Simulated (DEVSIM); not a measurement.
abrupt InP n-p junction

Device: abrupt InP n-p junction, at 300 K.

```tsv
layer (left to right)	material	thickness (μm)	Nd (cm⁻³)	Na (cm⁻³)	τn (s)	τp (s)
1	InP	16.0	6.8e16	-	5.9e-10	5.9e-10
2	InP	38.0	-	3.6e14	5.9e-10	5.9e-10
```

Left contact: ohmic. Right contact: ohmic. Voltage is applied to the left contact. Recombination: SRH at mid-gap. Mobility is constant in doping.

This is a model device: material constants are rounded textbook-type values typed into the input, and sizes, dopings and lifetimes were drawn at random. Values at 300 K.

| parameter | InP |
|---|---|
| gap (eV) | 1.344 |
| affinity (eV) | 4.38 |
| permittivity | 12.5 |
| Nc (cm⁻³) | 5.7e17 |
| Nv (cm⁻³) | 1.1e19 |
| μn (cm²/Vs) | 5200 |
| μp (cm²/Vs) | 170 |

Model (solved in DEVSIM): 1D drift-diffusion, Boltzmann statistics, complete ionisation; no tunnelling, impact ionisation, image-force lowering or self-heating.

- Potential step across the device at zero bias = 1.022 V
- Largest field in the device at zero bias = 16000 V/cm
- Dark forward voltage at 1 A/cm² = 1.136 V

Dark reverse current:

```tsv
V (V)	J (A/cm²)
0.04	1.7e-8
0.10	3.4e-8
0.20	5.6e-8
0.30	7.7e-8
0.40	9.6e-8
0.60	1.3e-7
0.80	1.6e-7
1.00	1.9e-7
1.30	2.3e-7
1.60	2.7e-7
2.00	3.1e-7
```

Small-signal capacitance in reverse bias (quasi-static):

```
V (V)  C (nF/cm²)
-----  ----------
0.04         5.71
0.1          5.54
0.2          5.29
0.3          5.06
0.4          4.87
0.6          4.54
0.8          4.27
1            4.04
1.3          3.76
1.6          3.53
2            3.28
```
